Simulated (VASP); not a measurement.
## MgTe: band gap against strain

MgTe (wurtzite, P6_3mc, 34.470 Å³/atom and stress up to 0.03 GPa in the relaxed cell, c along z) under an equal strain ε along x and y, with z held. PBE in VASP (plane waves, PAW), 480 eV, 12×12×4 Γ-centred mesh, Gaussian smearing 0.05 eV; ions are relaxed, or left where forces stay under 0.02 eV/Å, within the symmetry of each cell. Gaps are the smallest on the run's k-mesh, which can miss an edge that lies off it, without spin-orbit coupling; in all rows the valence edge lies at Γ and the conduction edge at Γ.

Here s stands for strain and Eg for gap.

```
strain (%)  gap (eV)
----------  --------
-3.00              ?
-1.50          2.470
-1.00          2.439
-0.50          2.406
0.00           2.361
```

The 4 complete rows are fitted with a straight line, Eg against s. Means: s -0.75000, Eg 2.4190. About the means, the sum of products is -0.090000 and the sum of squares of s is 1.2500; the slope is their ratio. Least squares gives Eg = 2.3650 - 0.07200·s. Residuals (row less fit): -0.0030, 0.0020, 0.0050, -0.0040; standard error 0.0052 (degrees of freedom: 2). Over these rows the gap moves by -7.2 ± 0.5 eV per unit strain.

### Question
What does the fit predict for Eg at s = -3.00, and how far is the calculated value from it?

### Answer
Eg = 2.3650 - 0.07200 × (-3.0) = 2.5810 eV. The calculation gives 2.552 eV, 0.0290 eV below the prediction (15.2 % of the range of Eg in the table once this row is filled in). The row lies outside the fitted rows, so this is an extrapolation. From the scatter of the fitted rows alone, a prediction at this place has a standard error of 0.0120 eV, so the miss is 2.4 times that.

A polynomial of degree 2 through the 6 other runs of the series gives 2.546 there, so most of the miss comes from a slope that isn't constant. The gap changes fastest between 0 and -0.50 %, which may mark a change of the uppermost valence level at Γ; a straight line across such a kink is too steep for the rows beyond it. Spin-orbit coupling is left out, which can shift this property for MgTe. Rows are the converged runs of the series near zero and its far end, less any whose ions stayed unrelaxed beside relaxed ones.
